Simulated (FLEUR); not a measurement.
Input and output of a self-consistent single point for KF (Fm-3m, 2 atoms in the cell) (FLEUR).

Method of the run: PBEsol, all-electron FLAPW (FLEUR), scalar-relativistic valence in FLEUR.

```xyz
2
Lattice="0.0000 2.6244 2.6244 2.6244 0.0000 2.6244 2.6244 2.6244 0.0000" Properties=species:S:1:pos:R:3 pbc="T T T"
K      0.0000     0.0000     0.0000
F      2.6244     2.6244     2.6244
```

Reference input (self-consistent single point, DFT, PBE, all-electron FLAPW (FLEUR), scalar-relativistic valence): Kmax = 3.8 1/bohr; GmaxXC = 15.2 1/bohr; xcFunctional = pbe; jspins = 1; l_soc = F; mode = hist; fermiSmearingEnergy = 0.0001 Htr; mesh (inpgen div1-3) = 6 6 6; inpgen gamma flag = true; Gmax = 15.2 1/bohr; numbands = 0; maxIterBroyd = 40. This run's input differs from it in these lines:

```diff
@@ -14,2 +14,3 @@
 &comp jspins=1 /
+&exco xctyp='PBEs' /
 &kpt div1=6 div2=6 div3=6 gamma=t /
@@ -26,3 +27,3 @@
       <coreElectrons ctail="T" frcor="F" kcrel="0" coretail_lmax="0"/>
-      <xcFunctional name="pbe" relativisticCorrections="F"/>
+      <xcFunctional name="PBEs" relativisticCorrections="F"/>
       <magnetism jspins="1"/>
```

Output, abridged:

```
 Iteration:     1   Distance:      13.05709726 me/bohr^3
 Iteration:     2   Distance:      11.05855357 me/bohr^3
 Iteration:     3   Distance:       4.24060494 me/bohr^3
 Iteration:     4   Distance:       6.61455419 me/bohr^3
 Iteration:     5   Distance:       2.32474203 me/bohr^3
   [... 6 lines left out ...]
 Iteration:    12   Distance:       0.00038536 me/bohr^3
 Iteration:    13   Distance:       0.00043128 me/bohr^3
 Iteration:    14   Distance:       0.00001227 me/bohr^3
 Iteration:    15   Distance:       0.00000800 me/bohr^3
 Run finished successfully
 Stop message:
   Structural relaxation: Done

[file out, last iteration]
             iter=     16
[...]
          total density-effective poten   -1.1008855956E+03
          total charge density-energy d   -4.2787830853E+01
 Updated energy parameters for spin:           1
[...]
 fermi energy and band-weighting factors:

[...]
FERMIE:
          first approx. to ef    (T=0)  :  -0.016464 htr   (energy of the highest occ. eigenvalue)
          number of occ. states  (T=0)  :        128
          first approx. to seigv (T=0)  :  -5.610462 htr
          sum of weights of occ. states :   8.000000
          sum of semicore charge        :   0.000000 e
FERHIS:  Fermi-Energy by histogram:
          bandgap                     :   0.238100 htr
   [... lines left out ...]
          charge neutrality (T=0)     :   0.000000    (zero if the highest occ. eigenvalue is "entirely" occupied)
 Direct bandgap for spin            1 :   0.23809960328333418       Htr
 ---->    free energy=                      -701.0380821270 htr
   [... lines left out ...]
      extrapolation for T->0
 ---->    total electron energy=            -701.0380821270 htr
 ***** TOTAL FORCES ON ATOMS *****
 TOTAL FORCE FOR ATOM TYPE=  1  X=  0.000   Y=  0.000   Z=  0.000
                       FX_TOT= 0.000000 FY_TOT= 0.000000 FZ_TOT= 0.000000
 TOTAL FORCE FOR ATOM TYPE=  2  X=  4.959   Y=  4.959   Z=  4.959
                       FX_TOT= 0.000000 FY_TOT= 0.000000 FZ_TOT= 0.000000
 Structural relaxation: Done
```

The run converged in 15 iterations. FLEUR gives forces in its relaxation mode, with a further iteration, so its stop message speaks of a relaxation. Against the reference run the gap on the mesh goes from 6.633 to 6.479 eV.

The starting cell comes from a database of computed structures (which also holds hypothetical and non-ambient phases and stackings), without a prior relaxation at this level. Its lattice was rescaled by a random factor within 2.5 % of one. Values depend on the basis (sphere radii, cutoffs, local orbitals), which need not be converged.
